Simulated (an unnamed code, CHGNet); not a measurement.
# How the lattice constant a of TaS2 (P6₃/mmc, No. 194; undistorted form, which takes a superstructure on cooling) moves with the method

The table holds computed values only.

```tsv
level (code)	value (Å)
CHGNet 0.3.0	3.345
LDA (unnamed code)	3.270
PBE (unnamed code)	3.341
PBEsol (unnamed code)	…
PBE-D3(BJ) (unnamed code)	3.300
```

Q: What belongs in the gaps?

A: 
- PBEsol (unnamed code), value (Å): 3.294

Density-functional levels without +SOC have no spin–orbit coupling. CHGNet 0.3.0: the layers lie too far apart (c = 13.61 Å), much as under PBE (13.91 Å), on whose data it was trained. PBE: the cell is over a tenth larger than the published measured one, mostly along c, since PBE lacks the dispersion forces that hold the layers together. The unnamed code's density-functional and Hartree–Fock values are scalar-relativistic unless marked +SOC, with PAW data made under PBE.

Machine-learned potentials (CHGNet 0.3.0) are trained on DFT data: a solid inside that data is no test of them.
